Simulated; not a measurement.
Point defect V_S in TiS2 (P-3m1)

Computed with PBE-D3(BJ), PAW (plane waves to 420 eV). Details: 72-site cell; 4×3×3 shifted k-points; start: the S site; no Hubbard U; not converged in cell size; flagged in the runs: a host that isn't quite at rest in this cell.

Neighbours after relaxation, in Å: of the emptied site: Ti 2.71, Ti 2.71, Ti 2.74.

Formation energies E_f are those of the neutral cell. Chemical conditions: S-rich (Δμ(S) = 0.00 eV; only phases computed here count, gases as isolated molecules at 0 K); Ti-rich (Δμ(S) = -2.16 eV; only phases computed here count, gases as isolated molecules at 0 K). Reference phases: S: S8 molecule in a box. The Ti-rich limit is set by elemental Ti and leaves out lower sulfides such as TiS, which take over from TiS2 before it is reached. The negative E_f there thus doesn't mean that vacancies form spontaneously in stable TiS2.

| charge | moment (μB) | largest move off a lattice site (Å) | E_f, S-rich (eV) | E_f, Ti-rich (eV) |
|---|---|---|---|---|
| 0 | not spin-polarised | 0.34 | 2.04 | -0.12 |

Flagged in the runs: a host that isn't quite at rest in this cell.

All states together cost around 2.1 core-hours (rough).
